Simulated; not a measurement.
For SiF₄ (I-43m, No. 217, 5 atoms in the cell), PBEsol (PAW) gives:

- lattice parameter a = 5.658 Å
- cohesive energy = 5.25 eV/atom
- band gap at the measured cell = 7.96 eV

What does r²SCAN (plane waves, PAW) give for the same quantities?


- lattice constant a: 5.367 Å (falls by 5.1 %)
- cohesive energy: 5.02 eV/atom (decreases by 0.23 eV/atom)
- band gap at the measured cell: 8.92 eV (grows by 0.96 eV)

Changes are worked out from the printed values.

Unless a cell is named, each level is at its own relaxed cell. Lattice constants come from equation-of-state fits.

Density-functional gaps are differences of (generalised) Kohn–Sham levels.

Caveats: SiF₄ is a molecular crystal held together by weak forces between molecules, and neither level has a dispersion correction, so the lattice constant is sensitive to the functional. The cohesive energy is against free atoms and so is mostly that of the Si–F bonds. The relaxation could not lower the start's symmetry, so the cell can be a saddle point above a distorted one (PBEsol, r²SCAN). The program's density-functional and Hartree–Fock values are scalar-relativistic unless marked +SOC, with PAW data made under PBE.

The program is a quantum-chemistry and plane-wave code.
